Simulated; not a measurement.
The reference is Mg2Sn (space group Fm-3m, No. 225; a = 6.8176 Å; relaxed with 0.1 eV smearing). Axes: x, y, z lie along the cube axes.

The values are results of PBE (PAW; 420 eV plane waves; scalar-relativistic without spin-orbit coupling), not measurements.

Before the change:

| Property | Value |
|---|---|
| Pressure | 0.0 GPa |

Perturbation: biaxial strain +1.67 %, plane normal [111], relaxed out of plane (Cartesian); in-plane vectors clamped, the third vector and the atoms free.

### Question
Predict the new energy relative to the base and pressure.

### Answer
The energy rises by 3.9 meV/atom; the pressure (mean of the normal stresses, compression positive) goes from zero to -0.9 GPa.

Stability against distortions was not tested.
